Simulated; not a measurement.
MgSe (P6₃mc, No. 186, 4 atoms in the cell; start mp-1018040; a measured phase of this formula has another space group) was calculated with LDA (plane waves, PAW).

Settings: plane-wave cutoff 500 eV, 12×12×6 k mesh (along the axes of the cell as run), gaussian smearing 0.02 eV, scalar-relativistic PAW data made under PBE.

Cell (relaxed at this level):

```cif
data_Mg2Se2
_chemical_formula_sum 'Mg2 Se2'
_space_group_name_H-M_alt 'P63mc'
_space_group_IT_number 186
_space_group_name_Hall 'P 6c -2c'
_cell_length_a 4.17189
_cell_length_b 4.17189
_cell_length_c 6.71436
_cell_angle_alpha 90.000
_cell_angle_beta 90.000
_cell_angle_gamma 120.000
loop_
_atom_site_label
_atom_site_type_symbol
_atom_site_symmetry_multiplicity
_atom_site_Wyckoff_symbol
_atom_site_fract_x
_atom_site_fract_y
_atom_site_fract_z
_atom_site_occupancy
Mg1 Mg 2 b 0.66667 0.33333 0.49777 1
Se1 Se 2 b 0.33333 0.66667 0.37723 1
```

### Question
Estimate the band gap that the calculation returns.

### Answer

* **band gap**: 2.55 eV (on the SCF k mesh)

Note: the relaxation could not lower the start's symmetry, so the cell can be a saddle point above a distorted one.

Spin–orbit coupling is not included.

Computed values are for the static lattice.

Cost on a shared machine: very roughly 90 core-seconds.

A start named mp-… is a Materials Project structure, which need not be a measured phase.

The program is a first-principles code.
